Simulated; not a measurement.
Data:

```
CELL_PARAMETERS angstrom
      3.97256     0.03876    -0.05088
      0.03876     3.99363     0.00616
     -0.05258     0.00637     4.18557
ATOMIC_POSITIONS crystal
  Nb 0.48947 0.51321 0.45711
  K  0.99595 0.00453 0.93941
  O  0.50321 0.49856 0.89552
  O  0.50614 0.99207 0.40847
  O  0.00523 0.49163 0.40550
```

No spin polarisation.

Computed with r2SCAN (plane waves to 500 eV, PAW, without spin-orbit coupling). k-mesh 8×8×8 (Γ-centred); smearing 0.05 eV (Fermi–Dirac).

Q: Predict the band gap, stress, smallest direct gap and space group.

A: The band gap is 2.33 eV and the stress (xx, yy, zz, yz, xz, xy; compression positive) is (-0.70, -1.34, -2.33, 0.06, 1.87, -1.91) GPa. The smallest direct gap is 3.34 eV. The space group is P1 (No. 1).

The cells carry an imposed strain or load. Whether these cells are dynamically stable was not tested. The cell was made from KNbO$_{3}$ (space group P4mm, No. 99) by this change: strain tensor (xx, yy, zz, yz, xz, xy) = (−0.07, +0.46, +1.90, +0.16, −1.28, +0.98) %. This is not the structure that KNbO3 has at room temperature and ambient pressure.

The program is an electronic-structure code.
